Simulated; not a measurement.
Base system: HgTe in the zinc blende structure (space group F-43m, No. 216; a = 6.573 Å).

Calculations: unnamed code, r2SCAN, PAW, cutoff 500 eV, no SOC, earlier PAW set.

One change was made to it. Results:

The band gap changes from zero to 0.37 eV; the density increases by 2.973 g/cm³ to 10.65 g/cm³.

Q: Name the change that was made.
A) pressure 9 GPa
B) pressure −1 GPa
C) pressure 30 GPa
D) pressure 4.5 GPa

A: C, pressure 30 GPa. For comparison, the band gap in the other runs: pressure 9 GPa gives zero; pressure 4.5 GPa gives zero; pressure −1 GPa gives zero.

Spin-orbit coupling, missing from the scalar runs, can matter with Hg and Te. Load acts through the strain it causes; cell and atoms are relaxed under it. Whether these cells are dynamically stable was not tested. Tetrahedral semiconductors of this kind turn to denser phases somewhere between about 1 and 50 GPa; HgTe does so near the low end of that range. Those phases were not computed, so the compressed zinc blende cells here are hypothetical. All final runs are without spin polarisation. The zero gap of unstrained HgTe is a property of the material: it is a semimetal with inverted bands that touch at Γ.
